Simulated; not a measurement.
## Bi2Se3 under a change: one layer a cell, next layer shifted by a/√3 one way, start R-3m

The parent structure is Bi$_{2}$Se$_{3}$ in the Bi2Te3 type structure (space group R-3m, No. 166; a = 4.082 Å, c = 27.664 Å (hexagonal axes)).

Perturbation: the layers are restacked (one layer a cell, next layer shifted by a/√3 one way, start R-3m; a/√3 is a third of the long diagonal of a hexagonal layer's cell, and shifts in brackets are in units of the in-plane vectors) and relaxed.

The values are results of Kohn–Sham DFT with the PBEsol-D3(BJ) functional, run with PAW and 420 eV plane waves, without spin-orbit coupling, earlier PAW set, not measurements. Γ-centred 10×10×10 mesh, Fermi–Dirac width 0.05 eV, for the changed cell.

```tsv
quantity	base	changed	shift
volume per atom	26.61 Å³	29.15 Å³	+2.54 Å³
density	8.17 g/cm³	7.46 g/cm³	-0.71 g/cm³
lattice parameter a	4.082 Å	4.045 Å	-0.037 Å
c/a ratio	6.778	7.631	+0.853
shortest interatomic distance	2.835 Å	2.826 Å	-0.009 Å
energy relative to the base (σ→0) (to 0.01 eV only: unlike meshes or grids)	0.00 eV/atom	+0.05 eV/atom	+0.05 eV/atom
band gap	zero	0.40 eV	–
gap between layers	–	3.27 Å	–
layer repeat distance	–	10.29 Å	–
```

Final structure:

```
CELL_PARAMETERS angstrom
      2.02236     1.16761    10.28790
     -2.02236     1.16761    10.28790
      0.00000    -2.33522    10.28790
ATOMIC_POSITIONS crystal
  Se 0.05298 0.05298 0.05298
  Bi 0.77124 0.77124 0.77124
  Se 0.50000 0.50000 0.50000
  Bi 0.22876 0.22876 0.22876
  Se 0.94702 0.94702 0.94702
```

Cost of the whole job for the changed cell (relaxation, final SCF and bands): around 4 core-minutes (rough).

Spin-orbit coupling, missing from the scalar runs, can matter with Bi. In the changed cell the Se atoms that face each other across the gap sit directly atop one another. Symmetry kept the layers from sliding sideways in the relaxation, so this stacking need not be a minimum. No phonon test of stability was made. The final runs are not spin-polarised. Gaps under 0.05 eV, about the width of the smearing, are given as zero. The zero or small gap of Bi2Se3 can change with the level of theory.
